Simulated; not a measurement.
**Alloy series in Mg2Ge**

Start from Mg$_{2}$Ge in the anti-fluorite structure (space group Fm-3m, No. 225).

```xyz
3
Lattice="0.0000 3.1822 3.1822 3.1822 0.0000 3.1822 3.1822 3.1822 0.0000" Properties=species:S:1:pos:R:3 pbc="T T T"
Ge     0.0000     0.0000     0.0000
Mg     1.5911     1.5911     1.5911
Mg     4.7733     4.7733     4.7733
```

The other end (x = 1) is Si$_{2}$Ge in the anti-fluorite structure (space group Fm-3m, No. 225; a hypothetical phase, not in the database extracts checked): 18.37 Å³/atom, gap zero; this end may not be an ambient phase.

Si replaces a fraction x of Mg; each row is one arrangement (x, atoms in the cell, starting space group or random), fully relaxed.

Method: PBEsol, without spin-orbit coupling.

Notes on the quantities. mixing energy: to 0.01 eV only: unlike meshes or grids; against an end that may be hypothetical; deviation of the volume from the linear: Vegard-type) interpolation.

| case | mixing energy | deviation of the volume from the linear | density |
|---|---|---|---|
| base | – | – | 3.12 g/cm³ |
| x(Si) = 0.375, 12 atoms, R3m | +0.02 eV/atom | -0.8 % | 3.41 g/cm³ |
| x(Si) = 0.5, 12 atoms, R-3m | -0.04 eV/atom | -3.9 % | 3.61 g/cm³ |
| x(Si) = 0.625, 12 atoms, Pm | -0.12 eV/atom | -5.0 % | 3.76 g/cm³ |
| x(Si) = 0.75, 6 atoms, P-4m2 | 0.00 eV/atom | +0.8 % | 3.64 g/cm³ |

These are small ordered cells, not random alloys; other orderings at the same x differ. Whether these cells are dynamically stable was not tested. All final runs are without spin polarisation. Under x(Si) = 0.375, 12 atoms, R3m, x(Si) = 0.5, 12 atoms, R-3m and x(Si) = 0.625, 12 atoms, Pm and more the cell changed shape so far that it is another structure. The zero or small gap of Mg2Ge can change with the level of theory.
